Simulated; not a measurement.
Where the default PAW files enter, the runs use the earlier of the program's two default sets.

Data:

```xyz
2
Lattice="2.5178 0.0000 0.0000 -1.2589 2.1805 0.0000 1.2589 0.7268 2.0558" Properties=species:S:1:pos:R:3 pbc="T T T"
C      0.0000     1.4537     1.0279
C      1.2589     0.7268     0.5139
```

Space group of this cell: Fd-3m, diamond. The cell is taken as given.

Computed with r2SCAN (plane waves, PAW).

The current runs along the normal of the first two printed vectors; no spin-orbit coupling. Scaled by the factor s: both lengths across the current (ions clamped). Meshes 16×16×16 and 18×18 across the current in all rows.

```tsv
s	mean pressure (GPa)	slowest mid-gap decay constant κ (1/Å)
0.98	19.6	0.227
1.00	-0.2	0.252
1.02	-16.5	?
```

Q: Take the slope of the slowest mid-gap decay constant κ against ln s from the two given rows, extrapolate to s = 1.02, and say what the run there gives.

A: Slope = (0.227 − 0.252) / ln 0.98 = 1.24 1/Å. The line gives 0.252 + (1.24) × ln 1.02 = 0.277 1/Å. The run gives 0.278 1/Å, 0.001 1/Å over the line, 6 % of the predicted step.
